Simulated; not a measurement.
Take Ir in the fcc (Cu type) structure (space group Fm-3m, No. 225; a = 3.871 Å; relaxed with 0.1 eV smearing) as the base. Axes: x, y, z lie along the cube axes.

Structures relaxed with PBE (PAW; 420 eV plane waves; spin-orbit coupling left out), earlier PAW set.

Base:

Simulated powder pattern, Cu Kα1, λ = 1.54056 Å (kinematic, ideal powder, no thermal factors, no anomalous dispersion; the 8 strongest lines at most, above 2 %, up to 2θ = 90°):

```csv
2θ (°),I/Imax (%),hkl
40.32,100,(111)
46.90,49,(200)
68.50,33,(220)
82.59,40,(311)
87.14,12,(222)
```

Perturbation: biaxial strain +4.86 %, plane normal [001], relaxed out of plane (Cartesian); in-plane vectors clamped, the third vector and the atoms free.

After the change:

Simulated powder pattern, Cu Kα1, λ = 1.54056 Å (kinematic, ideal powder, no thermal factors, no anomalous dispersion; the 8 strongest lines at most, above 2 %, up to 2θ = 90°):

```csv
2θ (°),I/Imax (%),hkl
39.60,100,(111)
44.61,36,(200)
48.84,14,(002)
64.92,12,(220)
68.28,21,(202)
78.79,29,(311)
85.02,12,(113)
85.29,12,(222)
```

The indices refer to the base's conventional cell; one index is shown for lines that coincide. The space group is now I4/mmm (No. 139).

Stability against distortions was not tested. The final runs are not spin-polarised.
